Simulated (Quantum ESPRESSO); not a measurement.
Worked example: self-consistent single point of Rb₃Bi (Fm-3m, 4 atoms in the cell) in Quantum ESPRESSO

Method: LDA (PW92), PseudoDojo standard norm-conserving (LDA) pseudopotentials (plane waves; Quantum ESPRESSO 7.5).

Input:

```fortran
&CONTROL
   calculation = 'scf'
   prefix = 'pwscf'
   outdir = './tmp'
   pseudo_dir = './'
   verbosity = 'high'
   tprnfor = .true.
   tstress = .true.
/
&SYSTEM
   ibrav = 2
   celldm(1) = 16.7102774228
   nat = 4
   ntyp = 2
   ecutwfc = 70
   occupations = 'smearing'
   smearing = 'fd'
   degauss = 0.0073499
/
&ELECTRONS
   conv_thr = 1.0d-10
   mixing_beta = 0.7
/
ATOMIC_SPECIES
Rb    85.4678  Rb.upf
Bi   208.9804  Bi.upf
ATOMIC_POSITIONS {angstrom}
Rb   -6.6320235000    6.6320235000    6.6320235000
Rb   -2.2106745000    2.2106745000    2.2106745000
Rb   -4.4213490000    4.4213490000    4.4213490000
Bi    0.0000000000    0.0000000000    0.0000000000
K_POINTS {automatic}
9 9 9  0 0 0
```

Output, abridged:

```
     G-vector sticks info
     --------------------
     sticks:   dense  smooth     PW     G-vecs:    dense   smooth      PW
     Sum        2713    2713    745                92769    92769   13635

     bravais-lattice index     =            2
     lattice parameter (alat)  =      16.7103  a.u.
     unit-cell volume          =    1166.5168 (a.u.)^3
     number of atoms/cell      =            4
     number of atomic types    =            2
     number of electrons       =        42.00
     number of Kohn-Sham states=           25
     kinetic-energy cutoff     =      70.0000  Ry
     charge density cutoff     =     280.0000  Ry
     scf convergence threshold =      1.0E-10
     mixing beta               =       0.7000
     number of iterations used =            8  plain     mixing
     Exchange-correlation= SLA  PW   NOGX NOGC
                           (   1   4   0   0   0   0   0)

     crystal axes: (cart. coord. in units of alat)
               a(1) = (  -0.500000   0.000000   0.500000 )
               a(2) = (   0.000000   0.500000   0.500000 )
               a(3) = (  -0.500000   0.500000   0.000000 )

     reciprocal axes: (cart. coord. in units 2 pi/alat)
               b(1) = ( -1.000000 -1.000000  1.000000 )
               b(2) = (  1.000000  1.000000  1.000000 )
               b(3) = ( -1.000000  1.000000 -1.000000 )

     ./Rb.upf
     Pseudo is Norm-conserving + core correction, Zval =  9.0
     Using radial grid of 2226 points,  6 beta functions with:

     ./Bi.upf
     Pseudo is Norm-conserving + core correction, Zval = 15.0
     Using radial grid of 1456 points,  8 beta functions with:

     atomic species   valence    mass     pseudopotential
     Rb                9.00    85.46780     Rb( 1.00)
     Bi               15.00   208.98040     Bi( 1.00)

     48 Sym. Ops., with inversion, found

     point group O_h (m-3m)
     there are 10 classes
   Cartesian axes

     site n.     atom                  positions (alat units)
         1        Rb     tau(   1) = (  -0.7500000   0.7500000   0.7500000  )
         2        Rb     tau(   2) = (  -0.2500000   0.2500000   0.2500000  )
         3        Rb     tau(   3) = (  -0.5000000   0.5000000   0.5000000  )
         4        Bi     tau(   4) = (   0.0000000   0.0000000   0.0000000  )

   Crystallographic axes

     site n.     atom                  positions (cryst. coord.)
         1        Rb     tau(   1) = (  0.7500000  0.7500000  0.7500000  )
         2        Rb     tau(   2) = (  0.2500000  0.2500000  0.2500000  )
         3        Rb     tau(   3) = (  0.5000000  0.5000000  0.5000000  )
         4        Bi     tau(   4) = (  0.0000000  0.0000000  0.0000000  )

     number of k points=    35  Fermi-Dirac smearing, width (Ry)=  0.0073
                       cart. coord. in units 2pi/alat
        k(    1) = (   0.0000000   0.0000000   0.0000000), wk =   0.0027435
        k(    2) = (  -0.1111111   0.1111111  -0.1111111), wk =   0.0219479
        k(    3) = (  -0.2222222   0.2222222  -0.2222222), wk =   0.0219479
   [... 32 lines left out ...]

     Dense  grid:    92769 G-vectors     FFT dimensions: (  64,  64,  64)

     Initial potential from superposition of free atoms

     starting charge      41.9391, renormalised to      42.0000

     Self-consistent Calculation

     iteration #  1     ecut=    70.00 Ry     beta= 0.70
     Davidson diagonalization with overlap

---- Real-time Memory Report at c_bands before calling an iterative solver
           250 MiB given to the printing process from OS
           223 MiB allocation reported by mallinfo(arena+hblkhd)
------------------
     ethr =  1.00E-02,  avg # of iterations =  5.2

     Threshold (ethr) on eigenvalues was too large:
     Diagonalizing with lowered threshold

     Davidson diagonalization with overlap

---- Real-time Memory Report at c_bands before calling an iterative solver
           268 MiB given to the printing process from OS
           236 MiB allocation reported by mallinfo(arena+hblkhd)
------------------
     ethr =  5.93E-04,  avg # of iterations =  2.0

     total energy              =    -326.01179902 Ry
     estimated scf accuracy    <       0.23369201 Ry

     iteration #  2     ecut=    70.00 Ry     beta= 0.70
     Davidson diagonalization with overlap

---- Real-time Memory Report at c_bands before calling an iterative solver
           269 MiB given to the printing process from OS
           251 MiB allocation reported by mallinfo(arena+hblkhd)
------------------
     ethr =  5.56E-04,  avg # of iterations =  5.9

     total energy              =    -326.06943920 Ry
     estimated scf accuracy    <       0.18521888 Ry

     iteration #  3     ecut=    70.00 Ry     beta= 0.70
     Davidson diagonalization with overlap

---- Real-time Memory Report at c_bands before calling an iterative solver
           271 MiB given to the printing process from OS
           254 MiB allocation reported by mallinfo(arena+hblkhd)
------------------
     ethr =  4.41E-04,  avg # of iterations =  2.9

     total energy              =    -326.11054929 Ry
     estimated scf accuracy    <       0.00085289 Ry

   [... 5 blocks of this kind left out ...]

     iteration #  9     ecut=    70.00 Ry     beta= 0.70
     Davidson diagonalization with overlap

---- Real-time Memory Report at c_bands before calling an iterative solver
           284 MiB given to the printing process from OS
           271 MiB allocation reported by mallinfo(arena+hblkhd)
------------------
     ethr =  1.59E-10,  avg # of iterations =  2.0

     total energy              =    -326.11129079 Ry
     estimated scf accuracy    <          5.3E-09 Ry

     iteration # 10     ecut=    70.00 Ry     beta= 0.70
     Davidson diagonalization with overlap

---- Real-time Memory Report at c_bands before calling an iterative solver
           287 MiB given to the printing process from OS
           274 MiB allocation reported by mallinfo(arena+hblkhd)
------------------
     ethr =  1.25E-11,  avg # of iterations =  4.9

     End of self-consistent calculation

          k = 0.0000 0.0000 0.0000 ( 11575 PWs)   bands (ev):

   -22.9907 -22.0955 -22.0741 -15.5013 -15.5013 -15.5013 -15.4936 -15.4936
    -7.1395  -7.1395  -7.1395  -6.3144  -6.3144  -6.3144  -6.1138  -6.1138
    -6.1138  -3.6823   5.1566   5.1566   5.1566   5.3418   7.4708   8.8517
     8.8518

     occupation numbers
     1.0000   1.0000   1.0000   1.0000   1.0000   1.0000   1.0000   1.0000
     1.0000   1.0000   1.0000   1.0000   1.0000   1.0000   1.0000   1.0000
     1.0000   1.0000   0.9980   0.9980   0.9980   0.9877   0.0000   0.0000
     0.0000

          k =-0.1111 0.1111-0.1111 ( 11530 PWs)   bands (ev):

   -22.9903 -22.0951 -22.0749 -15.5013 -15.5013 -15.5012 -15.4936 -15.4936
    -7.1429  -7.1429  -7.1424  -6.3076  -6.3076  -6.3013  -6.1352  -6.1175
    -6.1175  -3.6608   4.7120   5.1443   5.1443   5.9507   7.5800   7.5800
     8.6735

     occupation numbers
     1.0000   1.0000   1.0000   1.0000   1.0000   1.0000   1.0000   1.0000
     1.0000   1.0000   1.0000   1.0000   1.0000   1.0000   1.0000   1.0000
     1.0000   1.0000   1.0000   0.9983   0.9983   0.1536   0.0000   0.0000
     0.0000

   [... 33 blocks of this kind left out ...]

     the Fermi energy is     5.7801 ev

!    total energy              =    -326.11129079 Ry
     estimated scf accuracy    <          5.3E-12 Ry
     smearing contrib. (-TS)   =      -0.00048769 Ry
     internal energy E=F+TS    =    -326.11080311 Ry

     The total energy is F=E-TS. E is the sum of the following terms:
     one-electron contribution =    -115.36919636 Ry
     hartree contribution      =      71.75879192 Ry
     xc contribution           =     -84.45744274 Ry
     ewald contribution        =    -198.04295592 Ry

     convergence has been achieved in  10 iterations

     Forces acting on atoms (cartesian axes, Ry/au):

     atom    1 type  1   force =     0.00000000    0.00000000   -0.00000000
   [... zero for the other atoms too ...]

     Total force =     0.000000     Total SCF correction =     0.000000

          total   stress  (Ry/bohr**3)                   (kbar)     P=       -6.50
  -0.00004422   0.00000000   0.00000000           -6.50        0.00        0.00
   0.00000000  -0.00004422  -0.00000000            0.00       -6.50       -0.00
   0.00000000  -0.00000000  -0.00004422            0.00       -0.00       -6.50

   JOB DONE.
```

The run converged in 10 iterations.

The starting cell comes from a database of computed structures (which also holds hypothetical and non-ambient phases and stackings), without a prior relaxation at this level. Its lattice was rescaled by a random factor within 2.5 % of one.

Cost on one core of a shared machine: roughly 3 min.
